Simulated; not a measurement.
System: SnO₂ (model structure, started from the polar ZrO2 type, Pbcn, No. 60, 12 atoms in the cell). Method: PBEsol (PAW).

Run with plane-wave cutoff 520 eV, 6×8×8 k mesh (along the axes of the cell as run), Fermi–Dirac smearing 0.01 eV, scalar-relativistic PAW data made under PBE.

Cell (relaxed at this level):

```
SnO2
1.0
    5.75036     0.00000     0.00000
    0.00000     4.74375     0.00000
    0.00000     0.00000     5.24815
Sn O
4 8
Direct
  0.08354   0.25000   0.28534
  0.91646   0.75000   0.78534
  0.58354   0.75000   0.28534
  0.41646   0.25000   0.78534
  0.35554   0.01914   0.11306
  0.64446   0.98086   0.61306
  0.85554   0.98086   0.11306
  0.14446   0.01914   0.61306
  0.14445   0.48086   0.95760
  0.85555   0.51914   0.45760
  0.64445   0.51914   0.95760
  0.35555   0.48086   0.45760
```

Estimate the band gap that the calculation returns.


band gap: 1.25 eV (on the SCF k mesh)

Note: the relaxation could raise the start's symmetry but not lower it, so the cell can be a saddle point.

Spin–orbit coupling is not included.

The computed numbers hold no vibrational or temperature effects.

A model structure was made by putting elements into a prototype or built by hand; it is no filed structure, need not be a known phase, and can be a saddle point held by its symmetry.

The program is a code for electronic structure.
